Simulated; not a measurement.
## CrCl3: pressure series

The reference is CrCl₃ (space group C2/m, No. 12; a = 5.9626 Å, b = 10.3221 Å, c = 6.0802 Å, α = γ = 90.00°, β = 108.51°; ferromagnetic; a cell from a computed database, its experimental status unchecked; layered, stacked along the Cartesian z axis).

Cell and atoms are relaxed at each pressure.

Method: plane-wave PAW DFT at the r2SCAN+rVV10 level (unnamed code 500 eV), no spin-orbit coupling. Band edges are sought on a Γ-centred 7×7×6 k-mesh and at points along a high-symmetry path; a finer sampling could move the pressure at which the gap turns direct.

Computed cases, in order: 0 GPa (base); pressure 0.3 GPa; pressure 0.7 GPa; pressure 1.5 GPa; pressure 3 GPa; pressure 5 GPa.

Task: On this k-point sampling, between which two neighbouring cases does the gap turn between direct and indirect?

Result: Between pressure 0.7 GPa (2.38 eV, indirect, Y → k = (0.429, 0.429, -1/3) in the run's primitive reciprocal basis) and pressure 1.5 GPa (2.38 eV, direct at Y). The whole series: 0 GPa (base): 2.37 eV, indirect, Y → k = (0.429, 0.429, -1/3) in the run's primitive reciprocal basis; pressure 0.3 GPa: 2.37 eV, indirect, Y → k = (0.429, 0.429, -1/3) in the run's primitive reciprocal basis; pressure 0.7 GPa: 2.38 eV, indirect, Y → k = (0.429, 0.429, -1/3) in the run's primitive reciprocal basis; pressure 1.5 GPa: 2.38 eV, direct at Y; pressure 3 GPa: 2.32 eV, direct at Y; pressure 5 GPa: 2.26 eV, direct at Y.

Load acts through the strain it causes; cell and atoms are relaxed under it. Whether these cells are dynamically stable was not tested. No other phases were tried under pressure. No Hubbard U is applied and the magnetic state is the run's own (CrCl3 ferromagnetic); other magnetic orders were not tried and can change the gap. The base started in P-1 and relaxed to C2/m at this level.
